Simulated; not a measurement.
For ScOF (P4/nmm, No. 129, 6 atoms in the cell; start mp-989178), LDA (plane waves, PAW) gives:

```
Item                        Value
-------------------  ------------
lattice parameter a       3.536 Å
c axis length             5.028 Å
bulk modulus              176 GPa
cohesive energy      7.50 eV/atom
band gap                  4.41 eV
```

**Question.** What does r²SCAN (plane waves, PAW) give for the same quantities?

**Answer.** 
- lattice constant a: 3.592 Å (grows by 1.6 %)
- lattice parameter c: 5.114 Å (grows by 1.7 %)
- bulk modulus: 163 GPa (drops by 7.4 %)
- cohesive energy: 6.58 eV/atom (shrinks by 0.92 eV/atom)
- band gap: 4.92 eV (goes up by 0.51 eV)

Changes are worked out from the printed values.

Unless a cell is named, each level is at its own relaxed cell (LDA 10.48, r²SCAN 11.00 Å³/atom).

Density-functional gaps are differences of (generalised) Kohn–Sham levels.

Caveats: the bulk modulus is −V dP/dV from two relaxed cells at ±2 % in volume (LDA, r²SCAN); the relaxation could not lower the start's symmetry, so the cell can be a saddle point above a distorted one (LDA, r²SCAN). The program's density-functional and Hartree–Fock values are scalar-relativistic unless marked +SOC, with PAW data made under PBE.

A start named mp-… is a Materials Project structure, which need not be a measured phase.
